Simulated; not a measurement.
Input and output of a self-consistent single point for WSi2 (P1, 3 atoms in the cell) (unnamed code).

Method: PBE with spin-orbit coupling, PAW files (plane waves; the unnamed code).

```xyz
3
Lattice="-1.6050 1.6050 3.9150 1.6050 -1.6050 3.9150 1.6050 1.6050 -3.9150" Properties=species:S:1:pos:R:3 pbc="T T T"
Si    -0.0071     0.0057     5.1910
Si    -0.0267    -0.0617     2.6902
W      0.0338     0.0560    -0.0512
```

Reference input (self-consistent single point, DFT, PBE, plane waves, PAW files): kpoints.mp_grid.grid = 7 7 9; hamiltonian.xc = pbe; hamiltonian.pseudopotentials = {kind: paw} (an earlier, softer set of the program's PAW files); scf.occupations.method = gaussian; scf.occupations.width = 0.136 eV. This run's input differs from it in these lines:

Unnamed-code input:
```diff
@@ -14,3 +14,6 @@
   xc: pbe
-  pseudopotentials: { paw: { folder: ./paw }, kind: paw }
+  pseudopotentials: { paw: { folder: ./paw }, kind: paw_fr }
+magnetization:
+  noncollinear: true
+  spin_orbit: true
 scf:
```

Log, with long lists cut:

```
SCF iter   1: F=—  HF=-11683.356053 eV  |F-HF|=—  |Δ(HF+E_count)|=         —  Δρ=5.22e-2  dr2=1.13e0  dr2_m=0.00e0 (ungated)  ethr=3.10e-3  |M|=0.00e0 ∫|m|=0.00e0 μB  |m|>n=0.0e0 m-floor=0.0e0 τ_xc=0.0e0  β_m=0.30  ⟨swp⟩=6.4  Hψ=36809  notcnv=0
all-band conjugate gradients solve this SCF's bands
preconditioner: auto → Kerker (q_TF=auto, 2.466 Å⁻¹)
spin=Noncollinear: Kerker preconditioning applied to the charge; magnetization (m_x, m_y, m_z) channels mix plain (no charge-response kernel on spin).
   [... lines left out ...]
SCF iter   6: F=—  HF=-11682.998269 eV  |F-HF|=—  |Δ(HF+E_count)|=   2.22e-6  Δρ=3.58e-5  dr2=4.69e-7  dr2_m=0.00e0 (ungated)  ethr=8.62e-8  |M|=0.00e0 ∫|m|=0.00e0 μB  |m|>n=0.0e0 m-floor=0.0e0 τ_xc=0.0e0  β_m=0.98  ⟨swp⟩=2.5  Hψ=9753  notcnv=0  defer=592
SCF iter   7: F=-11682.998269 eV  HF=-11682.998269 eV  |F-HF|=1.24e-8  |Δ(HF+E_count)|=   1.75e-8  Δρ=5.70e-6  dr2=2.09e-8  dr2_m=0.00e0 (ungated)  ethr=4.55e-10  |M|=0.00e0 ∫|m|=0.00e0 μB  |m|>n=0.0e0 m-floor=0.0e0 τ_xc=0.0e0  ⟨swp⟩=10.0  Hψ=30263  notcnv=0
SCF 1 converged in 7 iterations: F = -11682.998269 eV  dr2 = 2.09e-8
Magnetization: |M| = 0.0000 μB,  M = (+0.0000, +0.0000, +0.0000) μB
Absolute magnetization: 0.0000 μB (∫|m|)
  site 0: m = (+0.0000, +0.0000, +0.0000) μB, |m| = 0.0000 μB  (R = 1.03 Å)
  site 1: m = (+0.0000, +0.0000, +0.0000) μB, |m| = 0.0000 μB  (R = 1.01 Å)
  site 2: m = (+0.0000, +0.0000, +0.0000) μB, |m| = 0.0000 μB  (R = 1.01 Å)
Free energy (F): -11682.998269 eV
Internal energy: -11682.996678 eV  (E = F + TS)
E sigma→0 (E₀):  -11682.997474 eV
Entropy (-TS):   -0.001591 eV (-0.530 meV/atom)
Fermi energy:    16.663122 eV
--- Forces (eV/Å), atoms counted from 1 ---
  atom   1  Si     0.14329685     0.06400113     0.44490337
  atom   2  Si     0.53685444     1.07349918    -1.66326381
  atom   3  W     -0.68015324    -1.13750360     1.21837821
--- Stress (GPa, compression-positive) ---
        6.912053       1.149341      -0.894436
        1.149341       6.341863      -1.754962
       -0.894436      -1.754962       7.238947
  P = ⅓ Tr σ = 6.8310 GPa (68.310 kbar)
  The stress holds the Pulay correction. Without it, at fixed plane waves, as pw.x and ABINIT print it: P = 6.7751 GPa
```

The run converged in 7 iterations. Against the reference run the pressure hardly changes (6.90 to 6.83 GPa) and the largest force hardly changes (2.046 to 2.051 eV/Å).

The starting cell has typed, rounded lattice constants, without a prior relaxation at this level. Its atoms were displaced at random from the sites of space group no. 139. The pressure of about 7 GPa is that of the displaced atoms in this fixed cell, so it doesn't by itself tell how far the cell is from its equilibrium volume. Forces in this geometry exceed 1 eV/Å. The unnamed code's pressure includes its estimate of the finite-basis (Pulay) stress.

Cost on one core of a shared machine: roughly 40 s.
